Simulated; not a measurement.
All values below come from PBE (plane waves to 420 eV, PAW).

Host crystal: rock-salt TiC, a metal or without a clear band gap (PBE).

Plane-averaged electrostatic potential energy along the normal, in eV from the Fermi level, for Br on the 1x1 (100) surface of rock-salt TiC (cut with top plane C + Ti), one in a 2x2 cell, started at the site 'top C':

(z (Å), V (eV)): (5.10, 4.43); (5.38, 4.43); (5.67, 4.43); (5.95, 4.43); (6.23, 4.42); (6.52, 4.41); (6.80, 4.40); (7.08, 4.36); (7.37, 4.28); (7.65, 4.11); (7.93, 3.75); (8.22, 2.99); (8.50, 1.35); (8.78, -2.59); (9.07, -9.87); (9.35, -15.98); (9.63, -16.16); (9.92, -11.11); (10.20, -5.20); (10.48, -1.32); (10.77, -1.43); (11.05, -5.96); (11.33, -13.06); (11.62, -17.46); (11.90, -15.42); (12.18, -8.88); (12.47, -3.02); (12.75, -0.82); (13.03, -3.12); (13.32, -8.92); (13.60, -15.40); (13.88, -17.52); (14.17, -13.18); (14.45, -6.02); (14.73, -1.52); (15.02, -1.51); (15.30, -5.41); (15.58, -11.26); (15.87, -16.28); (16.15, -16.21); (16.43, -10.29); (16.72, -3.13); (17.00, 0.59); (17.28, 1.67); (17.57, 0.95); (17.85, -0.08); (18.13, -0.32); (18.42, 0.38); (18.70, 1.93); (18.98, 3.35); (19.27, 3.85); (19.55, 4.05); (19.83, 4.13); (20.12, 4.16); (20.40, 4.18); (20.68, 4.18); (20.97, 4.18); (21.25, 4.18); (21.53, 4.18); (21.82, 4.18); (22.10, 4.18); (22.38, 4.18)

Set-up: 33 atoms, 6.6 Å thick at the start under the adsorbate (thin: gaps and levels are the slab's own); mesh 5x5x1; 0.1 eV smearing; dipole correction on; 16 atoms held, the rest relaxed; start symmetry kept, larger cells not searched; no spin, no spin-orbit, no U, no dispersion correction. At the end it is bonded to C + 4 Ti. In PBE this state lies 0.08 eV over the lowest of the starts that converged ('hollow C-C-Ti-Ti').

The vacuum level lies 4.18 eV above the Fermi level over the top face and 4.43 eV above it under the bottom face.
